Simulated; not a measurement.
# Mg2Ge: tensor shear ε_yz = +3.92 %

Take Mg₂Ge in the anti-fluorite structure (space group Fm-3m, No. 225; a = 6.4212 Å) as the base. Axes: x, y, z lie along the cube axes.

Perturbation: a pure shear with ε_yz = ε_zy = 0.0392; the atoms relax in the strained cell.

Calculations: PBE (PAW; 420 eV plane waves; no spin-orbit coupling), earlier PAW set. Settings: 9×9×9 k-points, 0.05 eV Fermi–Dirac smearing.

| quantity | base | changed | shift |
|---|---|---|---|
| volume per atom | 22.06 Å³ | 22.03 Å³ | -0.03 Å³ |
| space group | Fm-3m (No. 225) | Immm (No. 71) | – |
| shortest interatomic distance | 2.780 Å | 2.723 Å | -0.057 Å |
| energy relative to the base (free energy F) | 0 meV/atom | +17 meV/atom | +17 meV/atom |
| pressure (mean of the normal stresses, compression positive) | 0.0 GPa | 0.3 GPa | +0.3 GPa |
| band gap | 0.17 eV | zero | – |
| stress (xx, yy, zz, yz, xz, xy; compression positive) (rough) | – | (0.2, 0.3, 0.3, -3.0, 0.0, 0.0) GPa | – |

The mesh was chosen for an insulator and is coarse for the gapless case. Without a gap, meshes like the base's 9×9×9 leave anisotropic stresses uncertain by several tenths of a GPa, and small strain energies with them. No phonon test of stability was made. All final runs are without spin polarisation. The zero or small gap of Mg2Ge can change with the level of theory.
